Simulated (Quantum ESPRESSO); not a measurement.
**Parameter sweep on Ni20Sn3B6 (Fm-3m, 29 atoms in the cell)**

```
Ni20(SnB2)3
1.0
   -5.29957     0.00000     5.29957
    0.00000     5.29957     5.29957
   -5.29957     5.29957     0.00000
Ni Sn B
20 3 6
Direct
  0.00000   0.00000   0.65868
  0.00000   0.00000   0.34132
  0.65868   0.34132   0.00000
  0.34132   0.65868   0.00000
  0.65868   0.00000   0.00000
  0.34132   0.00000   0.00000
  0.00000   0.65868   0.34132
  0.00000   0.34132   0.65868
  0.00000   0.65868   0.00000
  0.00000   0.34132   0.00000
  0.34132   0.00000   0.65868
  0.65868   0.00000   0.34132
  0.38554   0.84338   0.38554
  0.61446   0.15662   0.61446
  0.61446   0.61446   0.61446
  0.38554   0.38554   0.38554
  0.84338   0.38554   0.38554
  0.15662   0.61446   0.61446
  0.61446   0.61446   0.15662
  0.38554   0.38554   0.84338
  0.25000   0.25000   0.25000
  0.75000   0.75000   0.75000
  0.00000   0.00000   0.00000
  0.72476   0.72476   0.27524
  0.27524   0.27524   0.72476
  0.27524   0.72476   0.72476
  0.72476   0.27524   0.27524
  0.72476   0.27524   0.72476
  0.27524   0.72476   0.27524
```

Base run A: LDA (PZ), PSlibrary PAW (LDA) pseudopotentials in Quantum ESPRESSO 7.5, self-consistent single point.

Its settings: ecutwfc = 55 Ry; ecutrho = 385 Ry; occupations = smearing; smearing = marzari-vanderbilt; degauss = 0.0099958 Ry; K_POINTS = automatic 3 3 3 0 0 0; conv_thr = 1e-10 Ry; mixing_beta = 0.5.

The starting cell comes from a database of computed structures (which also holds hypothetical and non-ambient phases and stackings), without a prior relaxation at this level. Its lattice was rescaled by a random factor within 2.5 % of one. Spin polarisation is off. In the base run, with a pressure of about -9 GPa the cell is away from its equilibrium volume at this level.

ΔF is the free energy per atom less that of run A. All runs keep the 3 3 3 k-mesh. At the narrowest widths so coarse a mesh samples a metal's Fermi surface poorly, so the forces there need not be those of a converged mesh at zero smearing.

```tsv
run	degauss	ΔF (meV/atom)	pressure (GPa)	largest force (eV/Å)	TS (meV/atom)
A	0.0099958 Ry	0.00	-9.28	0.042	1.1
B	0.000146997 Ry	0.85	-9.29	0.087	0.0
C	0.000734986 Ry	0.83	-9.27	0.077	0.0
D	0.0018375 Ry	0.75	-9.28	0.061	0.2
E	0.0036749 Ry	0.55	-9.29	0.050	0.4
F	0.0073499 Ry	0.26	-9.28	0.043	0.6
G	0.011025 Ry	-0.12	-9.29	0.040	1.3
```

Run B against A: The free energy stays essentially unchanged (within 1 meV/atom), the pressure moves little (-9.28 to -9.29 GPa) and the largest force goes from 0.042 to 0.087 eV/Å.

Run D against A: The free energy stays essentially unchanged (within 1 meV/atom), the pressure stays at -9.28 GPa and the largest force goes from 0.042 to 0.061 eV/Å.
